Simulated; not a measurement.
Model: C(111) 1x1 surface, 12 top atoms, 3 bilayers, bottom bilayer H-capped and fixed, every top atom capped by H; cell 7.5 x 8.7 Å; about 5 Å thick over the host's atoms, 36 atoms held. All values below come from PBE-D3(BJ) (plane waves to 420 eV, PAW). k mesh 2 x 1 x 1. Some slab states were started with spin and the others were run without it. A thicker slab, a larger cell or a denser mesh can move such energies by a tenth of an eV or more. No zero-point or entropy terms are included. Each state was relaxed from one prepared geometry.

One OH a cell is brought to C(111):H. Relaxed result near the molecule:

```csv
atom,x (Å),y (Å),z (Å)
H(31),1.247,6.526,7.823
H(46),2.517,8.720,7.823
C(49),3.772,6.531,6.611
H(62),2.509,4.347,7.824
H(63),3.912,6.490,8.592
H(78),5.030,8.716,7.824
H(94),5.038,4.349,7.824
H(95),6.295,6.527,7.824
O(a0),4.120,6.438,9.562
H(a1),3.267,6.599,9.995
```

**Question.** What is the energy change on arrival against the free OH and the slab before, and how much of it is dispersion?

**Answer.** -1.35 eV (negative: downhill); the D3 term gives -0.11 eV of it, the free OH being spin-polarised. This is the energy of taking an H off the surface, not of binding OH to it: H(63) has left C(49) and sits on the oxygen (H(63)-O(a0) 0.99 Å), which makes a water molecule above a carbon dangling bond.
